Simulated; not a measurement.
We look at the reaction energy. Reaction: Mg (hcp) + 5 GaN (wurtzite) → Mg(GaN)5 (P3m1). Negative: the products are lower in energy.

Mg(GaN)5 (P3m1), 11 atoms in the cell; this is a structure built by hand that this text hasn't matched to a measured one, k-point mesh 12×12×4 on the run's own vectors.
```xyz
11
Lattice="3.1926 0.0000 0.0000 -1.5963 2.7649 0.0000 0.0000 0.0000 15.3036" Properties=species:S:1:pos:R:3 pbc="T T T"
N      0.0000     1.8433     0.2153
Ga     1.5963     0.9216     1.0145
N      1.5963     0.9216     2.9549
Ga     0.0000     1.8433     3.6481
N      0.0000     1.8433     5.5896
Ga     1.5963     0.9216     6.2864
N      1.5963     0.9216     8.2278
Ga     0.0000     1.8433     8.9240
N      0.0000     1.8433    10.8636
Ga     1.5963     0.9216    11.6211
Mg     0.0000     0.0000    13.9441
```

Mg (hcp, P6₃/mmc), 2 atoms in the cell, k-point mesh 24×24×12 on the run's own vectors. Conventional cell: a = b = 3.195 Å, c = 5.198 Å, α = β = 90.00°, γ = 120.00°.

GaN (wurtzite, P6₃mc), 4 atoms in the cell, k-point mesh 12×12×8 on the run's own vectors.
```
CELL_PARAMETERS angstrom
      3.21837     0.00000     0.00000
     -1.60919     2.78719     0.00000
      0.00000     0.00000     5.24316
ATOMIC_POSITIONS crystal
  Ga 0.33333 0.66667 0.00013
  Ga 0.66667 0.33333 0.50013
  N  0.33333 0.66667 0.37687
  N  0.66667 0.33333 0.87687
```

All numbers come from an electronic-structure code, plane waves with PAW, the program's default PAW set, cutoff 420 eV. The structures are at rest with PBE; other levels are single points on them. HSE06 runs on coarser k-point meshes, mended by the PBE difference between the two meshes. Some cells are metallic or hold partly filled levels, where a hybrid on a coarse mesh is less sure. Neutral cells; Fermi-Dirac smearing of at most 0.10 eV in the solids, energies taken to zero width. The lattices are those relaxed with PBE, so at other levels the solids can be strained, which adds to the spread. A dispersion term (D3(BJ), or D4 for r2SCAN) was computed beside these levels and is taken off wherever the name lacks it. No zero-point or thermal terms. No structure search was made; lower ones may exist.

Task: Give the value at the level PBE.

Result: 0.37 eV, for Mg (hcp) + 5 GaN (wurtzite) → Mg(GaN)5 (P3m1).

Task: How does the value move with the functional?

Result: 
| Functional | value (eV) | less PBE |
|---|---|---|
| HSE06 | 0.47 | 0.10 |

The levels shown span 0.10 eV, from PBE (0.37) to HSE06 (0.47).
